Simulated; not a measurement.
The reference is YN in the rock salt structure (space group Fm-3m, No. 225).

```
CELL_PARAMETERS angstrom
      0.00000     2.45302     2.45302
      2.45302     0.00000     2.45302
      2.45302     2.45302     0.00000
ATOMIC_POSITIONS crystal
  N  0.00000 0.00000 0.00000
  Y  0.50000 0.50000 0.50000
```

Cartesian axes are those of the cell as printed.

The values are results of PBE, no spin-orbit coupling, earlier PAW set, not measurements.

It is then changed as follows: an isotropic linear strain of −0.84 %; the atoms relax in the strained cell.

**Question.** Predict the stress tensor and what it implies for the stiffness.

**Answer.** Stress of the strained cell less that of the base (GPa, compression positive):
```
   4.25    0.00    0.00
   0.00    4.25    0.00
   0.00    0.00    4.25
```

Then B = −ΔP/(ΔV/V₀) with ΔV/V₀ = -0.0250 gives secant stiffness values (nonlinear terms included at this strain): B ≈ 170 GPa.

As a check, the harmonic strain energy −½ V₀ Δσ:ε is 4.9 meV/atom; the computed energy rise is 4.8 meV/atom.

No phonon test of stability was made.
